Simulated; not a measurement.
Start from NaCl in the rock salt structure (space group Fm-3m, No. 225; a = 5.6958 Å).

The other end (x = 1) is LiCl in the rock salt structure (space group Fm-3m, No. 225): 17.07 Å³/atom, gap 6.26 eV.

Level of theory: PBE, scalar-relativistic without spin-orbit coupling.

Before the change:

| Quantity | Value |
|---|---|
| Valence-band top at Γ | 0.00, 0.00, 0.00 eV |
| Electron mass | 0.40 mₑ (at Γ) |
| Band gap | 5.00 eV |

Now apply this change: Li replaces 25.0 % of the Na, ordered in a cell of 8 atoms (starting symmetry Pmmm) and fully relaxed.

Tabulated Pauling electronegativity and covalent radius: Na 0.93, 1.66 Å; Li 0.98, 1.28 Å.

Starting cell:

```xyz
8
Lattice="0.0000 -2.7846 -2.7846 -5.5692 0.0000 0.0000 0.0000 5.5692 -5.5692" Properties=species:S:1:pos:R:3 pbc="T T T"
Li     0.0000     0.0000     0.0000
Na    -2.7846     2.7846    -5.5692
Na     0.0000     2.7846    -2.7846
Na    -2.7846     0.0000    -2.7846
Cl    -2.7846     0.0000     0.0000
Cl     0.0000     2.7846    -5.5692
Cl    -2.7846     2.7846    -2.7846
Cl     0.0000     0.0000    -2.7846
```

Task: Predict the new valence-band top at Γ.

Result: The valence-band top at Γ (three highest levels, from the VBM) changes from 0.00, 0.00, 0.00 eV to 0.00, -0.01, -0.04 eV.

Task: What does the calculation give for the electron mass after the change?

Result: The electron mass changes from 0.40 mₑ (at Γ) to 0.42 mₑ (at Γ).

Task: What happens to the band gap?

Result: The band gap rises by 0.14 eV, from 5.00 eV to 5.14 eV.

Task: Predict the new mean first-shell distances.

Result: The mean first-shell distances amounts to Na–Cl 2.813 Å (end compound 2.848 Å), Li–Cl 2.722 Å (end compound 2.575 Å).

Each cell is one ordered arrangement of few atoms, which overstates ordering effects compared with a random alloy. Masses are band curvatures over ±0.01 Å⁻¹ around the edge. Whether these cells are dynamically stable was not tested.
